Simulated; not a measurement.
Method: PBE (plane waves to 420 eV, PAW).

Electrostatic potential energy of an electron, averaged over planes parallel to the surface, in eV from the Fermi level, for Al on the 1x1 (111) surface of fcc Al, one in a 2x2 cell, started at the site 'bridge Al-Al (span 2.9 Å)':

(z (Å), V (eV)): (5.30, 3.91); (5.59, 3.91); (5.89, 3.91); (6.18, 3.91); (6.48, 3.90); (6.77, 3.89); (7.07, 3.86); (7.36, 3.79); (7.66, 3.66); (7.95, 3.37); (8.24, 2.77); (8.54, 1.55); (8.83, -0.89); (9.13, -4.74); (9.42, -6.88); (9.72, -7.29); (10.01, -7.15); (10.31, -5.82); (10.60, -2.47); (10.89, -0.51); (11.19, -1.62); (11.48, -5.05); (11.78, -7.06); (12.07, -7.46); (12.37, -7.23); (12.66, -5.73); (12.96, -2.38); (13.25, -0.84); (13.54, -2.65); (13.84, -5.94); (14.13, -7.27); (14.43, -7.43); (14.72, -6.96); (15.02, -4.80); (15.31, -1.52); (15.61, -0.82); (15.90, -3.21); (16.19, -6.26); (16.49, -7.23); (16.78, -7.27); (17.08, -6.66); (17.37, -4.11); (17.67, -0.73); (17.96, 0.51); (18.26, 0.69); (18.55, 0.86); (18.84, 0.98); (19.14, 1.21); (19.43, 1.99); (19.73, 2.97); (20.02, 3.51); (20.32, 3.80); (20.61, 3.95); (20.91, 4.02); (21.20, 4.06); (21.49, 4.07); (21.79, 4.08); (22.08, 4.09); (22.38, 4.09); (22.67, 4.09); (22.97, 4.09)

Set-up: 17 atoms, 7.0 Å thick at the start under the adsorbate (thin: gaps and levels are the slab's own); mesh 6x6x1; 0.1 eV smearing; dipole correction on; 8 atoms held, the rest relaxed; start symmetry kept, larger cells not searched; no spin, no spin-orbit, no U, no dispersion correction. At the end it is bonded to 3 Al. In PBE it is, or lies within 0.03 eV of, the lowest of the starts that converged.

The vacuum level lies 4.09 eV above the Fermi level over the top face and 3.91 eV above it under the bottom face.
